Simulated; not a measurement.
**A computed series for InP: response to strain**

Consider InP in the zinc blende structure (space group F-43m, No. 216; a = 5.9595 Å). Axes: x, y, z lie along the cube axes.

Strains are applied to the cell and any free atomic positions relax; under biaxial strain the out-of-plane vector relaxes too.

Level of theory: PBE, PAW, cutoff 420 eV, no spin-orbit coupling.

For the base:

The pressure is 0.00 GPa.

Notes on the quantities. pressure: mean of the normal stresses, compression positive.

Task: The aim is a pressure between -1.39 GPa and -0.97 GPa. Which of these changes reaches it?
A) biaxial strain −1.22 %, plane normal [001]
B) biaxial strain −2.22 %, plane normal [001]
C) isotropic strain +0.69 %
D) uniaxial strain ε_yy = +4.13 %

Result: C, isotropic strain +0.69 %. It gives -1.17 GPa; biaxial strain −2.22 %, plane normal [001] gives 1.34 GPa; biaxial strain −1.22 %, plane normal [001] gives 0.71 GPa; uniaxial strain ε_yy = +4.13 % gives -2.21 GPa. Changes not listed may reach it too

Relaxations started from symmetric cells, and stability against distortions was not tested. No other phases were tried.
